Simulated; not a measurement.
The starting structures come from a database of crystals and need not be the phases stable at ambient conditions.

**Evanescent states of K2SnHgSe4 (I-42m, not sure to be the ambient phase, 8 atoms a cell, 30.3 Å³ an atom, -2 GPa at this level) along the normal of (001)**

These are r2SCAN (plane waves, PAW) values and carry that method's errors.

The gap is the functional's own, uncorrected, and κ follows it; spin-orbit coupling is left out.

Energies count from the valence-band top; κ is the least over a 4×4 mesh across the current.

| E (eV) | κ (1/Å) | where |
|---|---|---|
| 0.05 | 0.130 | off Γ |
| 0.15 | 0.140 | Γ |
| 0.25 | 0.147 | Γ |
| 0.35 | 0.153 | Γ |
| 0.45 | ___ | Γ |
| 0.55 | ___ | Γ |
| 0.65 | ___ | Γ |
| 0.75 | ___ | Γ |
| 0.85 | ___ | Γ |
| 0.95 | ___ | Γ |
| 1.05 | ___ | Γ |
| 1.15 | ___ | Γ |
| 1.25 | ___ | Γ |
| 1.35 | ___ | Γ |
| 1.45 | ___ | Γ |
| 1.55 | 0.112 | Γ |
| 1.65 | 0.094 | Γ |
| 1.75 | 0.070 | Γ |
| 1.85 | 0.020 | Γ |

Task: Some entries are withheld; supply them.

Result: 
- 0.45, κ (1/Å): 0.157
- 0.55, κ (1/Å): 0.160
- 0.65, κ (1/Å): 0.161
- 0.75, κ (1/Å): 0.161
- 0.85, κ (1/Å): 0.160
- 0.95, κ (1/Å): 0.158
- 1.05, κ (1/Å): 0.155
- 1.15, κ (1/Å): 0.150
- 1.25, κ (1/Å): 0.143
- 1.35, κ (1/Å): 0.135
- 1.45, κ (1/Å): 0.125
